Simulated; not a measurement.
# NH3 on monolayer 1H WS2, one in a 3x3 cell, started at the site 'hollow S-S-S'

Host crystal: monolayer 1H WS2, with a band gap (PBE, scalar-relativistic without spin-orbit coupling).

Calculation: PBE with D3(BJ) dispersion (plane waves to 420 eV, PAW).

Set-up: 31 atoms; mesh 2x2x1; 0.01 eV smearing; dipole correction on; 1 atoms held, the rest relaxed; no symmetry held; no spin, no spin-orbit, no U. At the end no host atom lies within bonding distance. In D3-corrected PBE it is, or lies within 0.03 eV of, the lowest of the starts that converged.

```json
{
  "adsorption energy against NH3(g)": "-0.17 eV",
  "change_of_the_step_from_the_bottom_to_the_top_vacuum_level_against_the_clean_slab": "-0.74 eV",
  "energy_released_by_relaxation": "3.61 eV",
  "height of the binding atom over the mean of the host atoms within 0.3 Å of the top one": "2.749 Å",
  "nearest_host_atoms_of_the_binding_atom": "S at 3.31 Å, S at 3.31 Å, S at 3.31 Å",
  "largest_move_of_a_host_atom": "0.01 Å",
  "cost": "roughly 16 core-minutes"
}
```

A negative adsorption energy means that the adsorbate is more stable on the surface than in its reference.
